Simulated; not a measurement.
**AlB2-type AlB2**

These are r²SCAN (plane waves, PAW) values and carry that method's errors.

Settings: plane-wave cutoff 500 eV, 18×18×12 k mesh (along the axes of the cell as run), Fermi–Dirac smearing 0.05 eV, scalar-relativistic PAW data made under PBE.

Cell: relaxed at this level.

For AlB2-type AlB2, the equilibrium volume per atom comes out as 8.46 Å³/atom, the lattice constant a comes out as 2.996 Å and the c axis length comes out as 3.263 Å.

Measured, for comparison: lattice constant a 3.006 Å, lattice parameter c 3.255 Å (300 K, not corrected to a static lattice, Al-deficient sample, Al0.89B2; as tabulated in Loa et al. (2002), arXiv:cond-mat/0206051). Computed (rounded) less measured: lattice constant a -0.3 %, lattice parameter c +0.2 %. A static lattice is as a rule a little smaller and stiffer than an uncorrected measurement, which can account for part of this.

Computed values are for the static lattice.

Computing time: very roughly 21 core-seconds.
